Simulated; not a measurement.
## Defect calculation: Li interstitial in metastable zinc-blende AlN

These are PBE, PAW (plane waves to 420 eV) values and carry that method's errors. Cell: 64 sites, 2×2×2; final energies on a 2×2×2 shifted mesh. Site at the start: void with 4Al nearest. Finite-size correction: monopole term and site-potential alignment. Dielectric constants: PBE linear response of the host. Host gap at this level: 3.31 eV. Finite-size and sampling errors can reach tenths of an eV here. PBE underestimates the host's gap, which shifts levels and can delocalise carriers. Spin–orbit coupling is left out. Each state is the lowest found from its start.

Formation energies E_f are given with the Fermi level at the valence-band maximum. Chemical conditions: Al-rich (Δμ(Li) = -0.37 eV, bounded by LiAl (Fd-3m); only phases computed here count, gases as isolated molecules at 0 K). Reference phases: Li: bcc Li.

The name describes the start; the neighbours show where the added atom ended.

| charge | moment (μB) | largest move off a lattice site (Å) | neighbours of the added atom at the end (Å) | image correction with alignment (eV) | E_f, Al-rich (eV) |
|---|---|---|---|---|---|
| +1 | not spin-polarised | 0.18 | Al 2.08, Al 2.08, Al 2.08, Al 2.08, N 2.15, N 2.15, N 2.15, N 2.15 (the shell may go on) | 0.32 | 0.81 |
| 0* | 1.0 | 0.19 | Al 2.09, Al 2.09, Al 2.09, Al 2.09, N 2.14, N 2.15, N 2.15, N 2.15 (the shell may go on) | – | – |

* At this level the carrier isn't localised at the defect: at charge 0 electrons occupy the conduction band. Such a state is shallow or no state of the defect, and this cell gives it no level.

Not the lowest form: the same atoms on another site or from another start ended lower, by 1.52 eV at charge +1. The values above are those of this configuration alone.

Flagged in the runs: a doubtful potential alignment.
